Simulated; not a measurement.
## PBE against r2SCAN: CdTe, 4 layers

Start from CdTe in the zinc blende structure (space group F-43m, No. 216; a = 6.6180 Å). Axes: x, y, z lie along the cube axes.

(Cell as relaxed with PBE.)

Levels (PAW): PBE (420 eV, no SOC); r2SCAN (500 eV, scalar-relativistic without spin-orbit coupling).

Each level relaxes its own structure.

```tsv
base	PBE	r2SCAN
volume per atom	36.23 Å³	35.25 Å³
lattice parameter a	6.618 Å	6.558 Å
band gap	0.59 eV	1.17 eV
```

One thing is altered: a free-standing slab of 4 layers (8 atoms, 2 a layer) is cut normal to [110], with 15 Å of vacuum and the in-plane cell held at bulk.

```tsv
quantity	PBE	r2SCAN
excess energy per area of both faces (slab less bulk energy over the cell's area: twice a surface energy)	0.39 J/m²	___
shift of the gap caused by the change	+0.80 eV	___
gap character	direct at Γ	___
valence-band top at Γ (three highest levels, from the VBM)	0.00, -0.29, -0.36 eV	___
band gap	1.39 eV	___
```

### Question
Predict the r2SCAN column.

### Answer

- excess energy per area of both faces (slab less bulk energy over the cell's area: twice a surface energy), r2SCAN: 0.53 J/m²
- shift of the gap caused by the change, r2SCAN: +0.69 eV
- gap character, r2SCAN: direct at Γ
- valence-band top at Γ (three highest levels, from the VBM), r2SCAN: 0.00, -0.30, -0.37 eV
- band gap, r2SCAN: 1.86 eV

PBE's excess energy per area of both faces lies 0.133 J/m² below r2SCAN's; PBE's shift of the gap caused by the change lies 0.11 eV above r2SCAN's; PBE's band gap lies 0.47 eV below r2SCAN's; the two agree on the gap character. Neither level is exact; r2SCAN is the comparison here, not a measurement.

Slab and bulk use different k-meshes, which limits the precision of the excess energy. Spin-orbit coupling, missing from the scalar runs, can matter with Te. Whether these cells are dynamically stable was not tested. Labels are those of the standard path for the cell's own space group.
